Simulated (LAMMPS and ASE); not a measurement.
Interatomic potentials scored against PBE on 5 thermal frames of solid Sn, 48 atoms, from DFT MD at 300 K and 4 GPa (started from beta-Sn; by its diffusion the run was solid, but atoms shifted along c away from their beta-Sn sites, so the frames are of a distorted structure and not of clean beta-Sn).

Reference: DFT, PBE, plane waves, the unnamed code's default PAW set, run with the unnamed code at one k-point, whose own sampling error enters the misses (most for metals); rms force 0.33 eV/Å, static pressure 3.6 GPa, which carries the basis error of a finite cutoff. Potentials ran in LAMMPS and ASE. The MPtrj networks were trained on PBE and PBE+U, and their training set holds relaxations of crystals, many of these compositions among them. Potentials trained on another functional, or fitted to measurement, also carry the gap between that and the reference.

- CHGNet r2SCAN: CHGNet transfer-learned on r2SCAN data
- SevenNet-0: SevenNet-0, trained on MPtrj
- CHGNet 0.3.0: CHGNet 0.3.0, trained on MPtrj (PBE and PBE+U)
- fitted Lennard-Jones: Lennard-Jones 12-6 pair potential, with sigma and epsilon fitted to these very forces
- SevenNet-l3i5: SevenNet-l3i5, trained on MPtrj

```json
[
 {"potential": "SevenNet-0", "force RMSE (eV/Å)": "0.11", "RMSE over rms force": "0.32", "force correlation": "0.96", "relative energy RMSE (meV/atom)": "2.0", "static pressure miss (GPa)": "-0.1"},
 {"potential": "SevenNet-l3i5", "force RMSE (eV/Å)": "0.11", "RMSE over rms force": "0.33", "force correlation": "0.96", "relative energy RMSE (meV/atom)": "2.1", "static pressure miss (GPa)": "-0.4"},
 {"potential": "fitted Lennard-Jones", "force RMSE (eV/Å)": "0.15", "RMSE over rms force": "0.47", "force correlation": "0.88", "relative energy RMSE (meV/atom)": "19", "static pressure miss (GPa)": "-1.4"},
 {"potential": "CHGNet 0.3.0", "force RMSE (eV/Å)": "0.21", "RMSE over rms force": "0.64", "force correlation": "0.91", "relative energy RMSE (meV/atom)": "3.7", "static pressure miss (GPa)": "+0.1"},
 {"potential": "CHGNet r2SCAN", "force RMSE (eV/Å)": "0.32", "RMSE over rms force": "0.98", "force correlation": "0.19", "relative energy RMSE (meV/atom)": "13", "static pressure miss (GPa)": "-1.6"}
]
```
